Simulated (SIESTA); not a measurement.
Worked example: self-consistent single point of SrO (Cm, 2 atoms in the cell) in SIESTA.

Method of the run: SIESTA with GGA PBE, numerical atomic orbitals DZP, PseudoDojo PBE standard norm-conserving potentials (rewritten from UPF to PSML).

```
CELL_PARAMETERS angstrom
      0.00000     2.58379     2.58379
      2.58379     0.00000     2.58379
      2.58379     2.58379     0.00000
ATOMIC_POSITIONS crystal
  Sr 0.49868 0.49862 0.50509
  O  0.00132 0.00138 0.99491
```

Reference input (self-consistent single point, DFT, GGA PBE, numerical atomic orbitals DZP, PseudoDojo PBE standard norm-conserving potentials (rewritten from UPF to PSML)): XC.functional = GGA; XC.authors = PBE; potentials = PseudoDojo PBE standard; PAO.BasisSize = DZP; PAO.EnergyShift = 0.01 Ry; MeshCutoff = 350 Ry; kgrid.MonkhorstPack = 8 8 8; OccupationFunction = FD; ElectronicTemperature = 116.05 K; MaxSCFIterations = 150; SCF.Mixer.Method = Broyden; SCF.Mixer.Weight = 0.25. This run's input differs from it in these lines:

```diff
@@ -28,5 +28,5 @@
 %block kgrid.MonkhorstPack
-    8   0   0  0.0
-    0   8   0  0.0
-    0   0   8  0.0
+    5   0   0  0.0
+    0   5   0  0.0
+    0   0   5  0.0
 %endblock kgrid.MonkhorstPack
```

Output, abridged:

```
        iscf     Eharris(eV)        E_KS(eV)     FreeEng(eV)     dDmax    Ef(eV) dHmax(eV)
   scf:    1    -1366.034930    -1378.824620    -1378.824620  1.013899 -9.568750 12.118975
   scf:    2    -1383.731757    -1381.870812    -1381.870812  0.535089 -7.510577  3.188663
   scf:    3    -1382.170131    -1382.114803    -1382.114803  0.263166 -5.140387  0.634872
   scf:    4    -1382.110719    -1382.120058    -1382.120058  0.061048 -5.649911  0.584946
   scf:    5    -1382.126364    -1382.127079    -1382.127079  0.052715 -5.691186  0.113327
   scf:    6    -1382.127032    -1382.127369    -1382.127369  0.012893 -5.668700  0.071665
   scf:    7    -1382.127506    -1382.127478    -1382.127478  0.005594 -5.663697  0.002170
   scf:    8    -1382.127478    -1382.127478    -1382.127478  0.000148 -5.663189  0.000182
   scf:    9    -1382.127478    -1382.127478    -1382.127478  0.000009 -5.663150  0.000112
SCF Convergence by DM+H criterion
max |DM_out - DM_in|         :     0.0000087728
max |H_out - H_in|      (eV) :     0.0001121040
SCF cycle converged after 9 iterations

Using DM_out to compute the final energy and forces

siesta: E_KS(eV) =            -1382.1275

siesta: E_KS - E_eggbox =     -1382.1275

siesta: Atomic forces (eV/Ang):
     1   -0.089457   -0.090734    0.065086
     2    0.084769    0.086949   -0.062544
   Tot   -0.004688   -0.003785    0.002542
   Max    0.090734
   Res    0.080756    sqrt( Sum f_i^2 / 3N )
   Max    0.090734    constrained

Stress tensor Voigt[x,y,z,yz,xz,xy] (kbar):      -82.83      -82.79      -82.48       -0.09       -0.10        0.17
(Free)E + p*V (eV/cell)    -1380.3468
Target enthalpy (eV/cell)    -1382.1275

siesta: Program's energy decomposition (eV):
siesta: FreeEng =     -1382.127478

   [... lines left out ...]
siesta: Cell volume =         34.498413 Ang**3
siesta:          82.69864336         87.25045048  kBar
   [... lines left out ...]
               2s      2s      2py     2pz     2px     2py     2pz     2px
               3Pdxy   3Pdyz   3Pdz2   3Pdxz   3Pdx2-y2
   2  7.001   1.774  -0.021   2.206   2.206   2.206  -0.460  -0.460  -0.460
              0.001   0.001   0.005   0.001   0.005

mulliken: Qtot =       16.000

Mulliken Atomic Populations:
Atom #   charge [q] valence [e]  Species
     1     1.000932    8.999068  Sr
     2    -1.000932    7.000932  O
 Total    -0.000000
```

The run converged in 9 iterations. Against the reference run the free energy goes up by 5.1 meV/atom, the pressure goes from 8.03 to 8.27 GPa, the largest force moves little (0.142 to 0.143 eV/Å) and the gap on the mesh hardly changes (3.029 to 3.026 eV).

The starting cell comes from a database of computed structures (which also holds hypothetical and non-ambient phases and stackings), without a prior relaxation at this level. Its atoms were displaced at random from the sites of space group no. 225. Values carry the incompleteness of an atom-centred basis. The basis of the alkali or alkaline-earth atoms may lack their empty d shell, which can raise the gap. With a pressure of about 8 GPa the cell is away from its equilibrium volume at this level.
